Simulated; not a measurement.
## TiAl, response to strain

Consider TiAl (space group P4/mmm, No. 123; a = 2.824 Å, c = 4.075 Å; relaxed with 0.1 eV smearing). Axes: x, y, z lie along a, b, c of the conventional cell.

Strains are applied to the cell and any free atomic positions relax; under biaxial strain the out-of-plane vector relaxes too; under stress the whole cell relaxes.

Computed with PBE/PAW, no spin-orbit coupling, earlier PAW set.

Notes on the quantities. energy relative to the base: free energy F; pressure: mean of the normal stresses, compression positive.

| variant | shortest interatomic distance | energy relative to the base | pressure | space group |
|---|---|---|---|---|
| base | 2.824 Å | 0 meV/atom | 0.0 GPa | P4/mmm (No. 123) |
| biaxial strain −2.15 %, plane normal [001], relaxed out of plane | ? | – | ? | P4/mmm (No. 123) |
| biaxial strain −0.82 %, plane normal [001], relaxed out of plane | 2.801 Å | – | 1.0 GPa | P4/mmm (No. 123) |
| isotropic strain +2.64 % | 2.898 Å | +33 meV/atom | -7.6 GPa | P4/mmm (No. 123) |
| uniaxial strain ε_yy = +4.86 % | 2.824 Å | +21 meV/atom | -4.8 GPa | Pmmm (No. 47) |
| uniaxial strain ε_zz = −0.91 % | 2.824 Å | +0.7 meV/atom | 1.0 GPa | P4/mmm (No. 123) |
| uniaxial strain ε_zz = +1.16 % | 2.824 Å | +1.1 meV/atom | -1.3 GPa | P4/mmm (No. 123) |
| uniaxial stress, 3 GPa compression along z | 2.825 Å | +4.9 meV/atom | – | P4/mmm (No. 123) |
| uniaxial stress, 2 GPa compression along z | 2.835 Å | +2.0 meV/atom | – | P4/mmm (No. 123) |
| tensor shear ε_yz = −3.55 % | 2.782 Å | +28 meV/atom | 0.7 GPa | P2/m (No. 10) |

### Question
What belongs in the blanks?

### Answer

- biaxial strain −2.15 %, plane normal [001], relaxed out of plane, shortest interatomic distance: 2.763 Å
- biaxial strain −2.15 %, plane normal [001], relaxed out of plane, pressure: 2.7 GPa

Stability under load was not tested beyond the relaxation. The final runs are not spin-polarised.
